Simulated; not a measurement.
Structure of amorphous Si24O48Ti (periodic cell):

```xyz
73
Lattice="10.3244 0.0000 0.0000 0.0000 10.3244 0.0000 0.0000 0.0000 10.3244" Properties=species:S:1:pos:R:3 pbc="T T T"
Si     6.7267     3.6079     1.8445
Si     6.0615     7.7034     5.0370
Si     7.5100     5.4255     9.8492
Si     5.8657     6.0575     2.8289
Si     8.3836     4.0117     7.0448
Si     4.4383     3.7281     3.6449
Si    10.1999     6.1244     0.8066
Si     3.1623     8.5250     4.8419
Si     1.4141     3.6332     4.2540
Si     6.5003     9.8517     9.9222
Si     8.6067     1.2657     5.8954
Si     5.2286     7.1205    10.3157
Si     8.5938     1.3329     0.9445
Si     8.6091     6.6935     5.9272
Si     9.9023     3.6052     9.5919
Si     2.1944     7.9349    10.2011
Si     2.6645     9.9086     2.2861
Si     0.5882     6.6959     3.9039
Si     0.1248     1.1536     3.2924
Si     3.8264     0.9314     9.9790
Si     5.9341     2.5974     6.2030
Si     1.7264     2.9875     7.3458
Si     4.4313     3.4879     8.5700
Si     7.6927     9.1207     7.0895
O      5.2219     3.1778     2.3004
O      5.2295     6.2345     1.3464
O      0.6129     3.6548     8.3872
O      6.8377     3.9294     6.6533
O      4.9864     2.9852     4.9575
O      2.8569     9.4485     6.1556
O      1.3220     3.0756     5.7689
O      8.5204     4.4352     8.7541
O      0.9781     5.1815     4.2807
O      6.9302     4.1544     0.3226
O      0.1118     6.6457     2.3235
O      1.4783     0.2575     3.2182
O      7.8814     0.0426     0.2831
O      3.0806     3.8116     7.5456
O      9.1817     5.2434     6.3907
O      6.7237     9.0216     5.7513
O      8.7383     0.0259     6.9334
O      3.6444     9.3392     3.4858
O      1.0223     6.7900    10.1968
O      2.8575     3.4543     3.5368
O      9.5041     0.8689     4.6010
O      7.6814     2.2965     1.9079
O      5.4821     0.7578    10.0420
O      9.3037     2.1854    10.0446
O      7.0334     1.5385     5.5655
O      0.4014     2.7599     3.3175
O      7.1098     4.9470     2.7551
O      1.7589     8.9602     9.0022
O      4.4644     7.6292     5.3313
O      9.1119     2.6016     6.7321
O      5.8711     8.5635     0.3688
O      4.7058     5.3453     3.7364
O      2.1828     8.6275     1.3576
O      8.6057     7.7555     7.1770
O      5.0893     2.1361     7.4879
O      7.0208     6.4732     5.5723
O      8.6432     6.3706     0.2586
O      9.5814     7.1980     4.7255
O      6.7736     9.3509     8.3932
O      1.8497     7.6396     4.3433
O      3.3255     0.6327     1.2459
O      6.3236     6.3789     9.2794
O      6.2671     7.5282     3.4094
O      9.7152     0.7193     1.9170
O      3.6085     2.5299     9.7400
O      1.6627     1.3818     7.7134
O     10.3112     4.4873     0.5625
O      3.6788     7.2956     9.8181
Ti     2.4980    10.1366     7.8508
```

Level of theory: PBE, not spin-polarised, scalar-relativistic without spin-orbit coupling (plane waves to 420 eV, PAW). The usual formal charges leave 4 electrons over, so the level spacing at the Fermi energy parts defect or band states and needn't be the band gap.

The cell was made by melting and quenching with the CHGNet potential and then relaxed with DFT. O atoms were pushed apart under 1.9 Å during the dynamics, to hinder bonds among them. The hot cell started wider than the set density and was brought back towards it in steps. It is the lowest in DFT energy of 2 quenches. It is a model cell: composition and starting density were chosen by hand, and all elements were melted together. No dispersion term was used. Its density started from a set value of 2.25 and ended at 2.25 g/cm³. Cooling (nominally 320 K/ps over its main leg) ran many orders faster than in experiment, which tends to leave more defects and strain. A cell of this size samples the disorder only roughly. The volume was held where the preparation left it, at a PBE pressure of 0.5 GPa. Stress components on the final sampling reach 2.0 GPa. On a 2×2×2 Γ-centred mesh force components of up to 0.13 eV/Å stay, since the relaxation ran on the zone centre alone.

Neighbours within Si-Si 2.60 Å, Si-O 2.00 Å, Si-Ti 2.78 Å, O-O 1.58 Å, O-Ti 2.49 Å, Ti-Ti 3.12 Å count as bonded. Two cations that share two anions don't count as bonded, nor two that share one unless they lie closer than Si-Si 2.38 Å, Si-Ti 2.71 Å, Ti-Ti 3.04 Å.

Give the coordination numbers, mean bond lengths and angles.


```yaml
Mean coordination of Si by anions: 3.92 (2 with 3, 22 with 4); 1 close contacts or bonds to cations besides
Mean coordination of O: 2.02 (47 with 2, 1 with 3)
Mean coordination of Ti by anions: 3.00 (1 with 3); 1 close contacts or bonds to cations besides
Mean Si-O bond: 1.643 Å (spread 0.042 Å, 94 counted)
Mean O-Ti bond: 1.817 Å (spread 0.034 Å, 3 counted)
Bond angle at Si: mean 109.2°, spread 5.6°
Bond angle at O: mean 137.6°, spread 14.9°
Bond angle at Ti: mean 109.0°, spread 18.2°
```

Which atoms depart from the most common coordination of their element?

Si23 has 3 (O69 1.72 Å, O38 1.73 Å, O59 1.85 Å); Si20 has 3 anions too, with Ti73 as its fourth neighbour; O32 has 3 (Si5 1.77 Å, Si3 1.79 Å, Si15 1.82 Å).

List the pairs of like atoms that count as bonded by the rules above.

There are none by these rules.
